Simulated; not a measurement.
**What 6 layers does to GaCo**

The reference is GaCo in the CsCl type structure (space group Pm-3m, No. 221; a = 2.840 Å; non-magnetic). Axes: x, y, z lie along the cube axes.

One thing is altered: a free-standing slab of 6 layers (12 atoms, 2 a layer) is cut normal to [110], with 15 Å of vacuum and the in-plane cell held at bulk.

Method: PBEsol, PAW, 420 eV (scalar-relativistic without spin-orbit coupling). k-mesh 16×12×1 (Γ-centred); smearing 0.05 eV (Fermi–Dirac), for the changed cell.

The layer's space group (with vacuum) amounts to Pmma (No. 51) and the shortest interatomic distance shrinks by 0.088 Å, from 2.459 Å to 2.371 Å. The band gap stays zero and the excess energy per area of both faces (slab less bulk energy over the cell's area: twice a surface energy) comes out as 3.4 J/m² (uncertain by up to 0.2 J/m²). The outermost layer rumples, with Ga moving outward and Co inward, so layer spacings are taken between the mean heights of each layer's atoms. The change of the spacing d12 from its bulk value of 2.008 Å is +2.6 % and the change of the spacing d23 from its bulk value of 2.008 Å is -0.7 %.

Cost of the whole job for the changed cell (relaxation, final SCF and bands): roughly 15 core-minutes.

The excess energy carries the mismatch between the slab's and the bulk's meshes. Stability against distortions was not tested. Starting moments died away, wholly or in part, for the base; another magnetic solution may exist. All final runs are without spin polarisation. The slab was also relaxed without it, so magnetism of the surface cobalt was not tested.
